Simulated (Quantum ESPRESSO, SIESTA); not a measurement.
# ZnS (P6_3mc, 8 atoms in the cell) computed with different codes at matched settings

Self-consistent single point.

```yaml
crystal:
  lattice:
    - [3.72173, 0.00000, 0.00000]
    - [-1.86086, 3.22311, 0.00000]
    - [0.00000, 0.00000, 12.16743]
  atoms:
    - { symbol: Zn, position: [0.66667, 0.33333, 0.74993] }
    - { symbol: Zn, position: [0.33333, 0.66667, 0.24993] }
    - { symbol: Zn, position: [0.00000, 0.00000, 0.50000] }
    - { symbol: Zn, position: [0.00000, 0.00000, 0.00000] }
    - { symbol: S, position: [0.66667, 0.33333, 0.93773] }
    - { symbol: S, position: [0.33333, 0.66667, 0.43773] }
    - { symbol: S, position: [0.00000, 0.00000, 0.68734] }
    - { symbol: S, position: [0.00000, 0.00000, 0.18734] }
```

Shared settings, as Quantum ESPRESSO writes them: occupations = smearing; smearing = fermi-dirac; degauss = 0.00147 Ry; K_POINTS = automatic 8 8 3 0 0 0. Potentials and cutoffs stand in the table.

| code | model | pressure (GPa) | largest force (eV/Å) | gap on the mesh (eV) | cutoff |
|---|---|---|---|---|---|
| Quantum ESPRESSO | PBE+U, GBRV 1.5 ultrasoft (PBE) pseudopotentials | 9.61 | 0.023 | 2.701 | 50 Ry |
| SIESTA | GGA PBE+U, numerical atomic orbitals DZP, PseudoDojo PBE standard norm-conserving potentials (rewritten from UPF to PSML) | 9.78 | 0.022 | 3.284 | grid 350 Ry |

Size of the force on each atom (eV/Å): Sizes of forces hide their directions.

| code | Zn1 | Zn2 | Zn3 | Zn4 | S5 | S6 | S7 | S8 |
|---|---|---|---|---|---|---|---|---|
| Quantum ESPRESSO | 0.019 | 0.019 | 0.017 | 0.017 | 0.023 | 0.023 | 0.013 | 0.013 |
| SIESTA | 0.009 | 0.009 | 0.002 | 0.002 | 0.022 | 0.022 | 0.021 | 0.021 |

Hubbard term: ortho-atomic; U Zn-3d 6 eV.

Gaps are read on the mesh.

On Quantum ESPRESSO's run: spin polarisation is off. The U value is a test value.

The spread over the programs that give each value: pressure within 0.17 GPa; largest force within 0.001 eV/Å; gap on the mesh within 0.583 eV.

SIESTA uses small atom-centred bases, whose incompleteness enters pressures, forces and empty levels differently from a plane-wave cutoff. The same U acts on different projectors in each program, which moves gaps, moments and pressures.

The starting cell comes from a database of computed structures (which also holds hypothetical and non-ambient phases and stackings), without a prior relaxation at this level. Its lattice was rescaled by a random factor within 2.5 % of one.

Left out of this page: unnamed code (on a method kept out of this collection).
